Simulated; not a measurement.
Take NaI in the rock salt structure (space group Fm-3m, No. 225; a = 6.529 Å) as the base. Axes: x, y, z lie along the cube axes.

Method: PBE (plane waves to 420 eV, PAW, no spin-orbit coupling).

Strains are applied to the cell and any free atomic positions relax; under biaxial strain the out-of-plane vector relaxes too.

One change was made to it. Results:

| quantity | base | after |
|---|---|---|
| valley order (the lowest conduction-band minima on the path, energy above the VBM, named in the base's zone) | Γ 3.58 eV; X along ⟨100⟩ 4.48 eV | Γ 3.53 eV; X along [100] 4.42 eV; X along [010] 4.43 eV; L along [11-1] 5.01 eV |
| energy relative to the base (free energy F) | 0 meV/atom | +0.4 meV/atom |

Problem. What was done to the base?
A) biaxial strain −2.79 %, plane normal [110], relaxed out of plane
B) strain tensor (xx, yy, zz, yz, xz, xy) = (+1.15, +0.16, +1.18, −1.06, +0.35, −0.71) %
C) tensor shear ε_yz = +1.14 %

Solution. C, tensor shear ε_yz = +1.14 %. For comparison, the valley order in the other runs: biaxial strain −2.79 %, plane normal [110], relaxed out of plane gives Γ 3.53 eV; X along [001] 4.33 eV; X along [010] 4.40 eV; L along [1-1-1] 4.90 eV; strain tensor (xx, yy, zz, yz, xz, xy) = (+1.15, +0.16, +1.18, −1.06, +0.35, −0.71) % gives Γ 3.47 eV; X along [010] 4.41 eV; X along [100] 4.41 eV; X along [001] 4.41 eV.

With I present, leaving out spin-orbit coupling can change the band edges. The levels and masses belong to the bands next to the band gap. Stability against distortions was not tested.

The program is a quantum-chemistry and plane-wave code.
